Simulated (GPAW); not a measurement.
Worked example: self-consistent single point of KCaCl3 (Cm, 5 atoms in the cell) in GPAW.

Method of the run: PBEsol, GPAW PAW datasets PBEsol (made by gpaw-setup) (plane waves; GPAW).

```yaml
crystal:
  lattice:
    - [3.82287, -3.82431, 0.00000]
    - [3.82287, 3.82431, 0.00000]
    - [-0.00053, 0.00000, 5.40652]
  atoms:
    - { symbol: K, position: [0.99805, 0.99805, 0.99998] }
    - { symbol: Ca, position: [0.49789, 0.49789, 0.48521] }
    - { symbol: Cl, position: [0.49552, 0.99942, 0.48278] }
    - { symbol: Cl, position: [0.99942, 0.49552, 0.48278] }
    - { symbol: Cl, position: [0.50729, 0.50729, 0.98514] }
```

Reference input (self-consistent single point, DFT PBEsol, plane waves, GPAW PAW datasets PBEsol (made by gpaw-setup)): mode = pw; ecut = 600 eV; xc = PBEsol; kpts = 3 3 3; mesh shift (steps) = 0 0 0; occupations.name = fermi-dirac; occupations.width = 0 eV; nbands = -4; convergence.forces = 0.001 eV/Å; convergence.bands = -2; symmetry.symmorphic = false; symmetry.tolerance = 0.0005. This run's input differs from it in these lines:

```diff
@@ -17,3 +17,3 @@
             xc='PBEsol',
-            kpts=(3, 3, 3),
+            kpts={'size': (4, 4, 4), 'gamma': True},
             occupations=FermiDirac(0.0),
```

Log, with long lists cut:

```
     iter     time        total  log10-change:
                         energy   eigst   dens  force
iter:   1 --:--:--   -20.622616   +0.32
iter:   2 --:--:--   -20.663631   -0.29  -1.28
iter:   3 --:--:--   -20.497259   -0.60  -1.34
iter:   4 --:--:--   -20.428229   -0.76  -1.46
iter:   5 --:--:--   -20.408847   -0.99  -1.70
iter:   6 --:--:--   -20.411347c  -1.37  -2.42
iter:   7 --:--:--   -20.412080c  -1.44  -2.48
iter:   8 --:--:--   -20.408130c  -1.28  -2.40
iter:   9 --:--:--   -20.408199c  -1.35  -3.03
iter:  10 --:--:--   -20.408063c  -1.37  -2.97
iter:  11 --:--:--   -20.407987c  -1.18  -3.20
   [... lines left out ...]
iter: 100 --:--:--   -20.407985c  -5.44  -14.04c

Did not converge!

Here are some tips:

1) Make sure the geometry and spin-state is physically sound.
2) Use less aggressive density mixing.
3) Solve the eigenvalue problem more accurately at each scf-step.
4) Use a smoother distribution function for the occupation numbers.
5) Try adding more empty states.
6) Use enough k-points.
7) Don't let your structure optimization algorithm take too large steps.
8) Solve the Poisson equation more accurately.
9) Better initial guess for the wave functions.

See details here:

    https://gpaw.readthedocs.io/documentation/convergence.html
Traceback (most recent call last):
   [... frames left out ...]
gpaw.KohnShamConvergenceError: Did not converge!  See text output for help.
```

The run stopped unconverged at the limit of 100 iterations set in its input (maxiter=100, also in the reference input). Energy and density had met their criteria by then; the eigenstates had not, though they were still slowly improving. 

The starting cell comes from a database of computed structures (which also holds hypothetical and non-ambient phases and stackings), without a prior relaxation at this level.

Cost on one core of a shared machine: roughly 2 min.
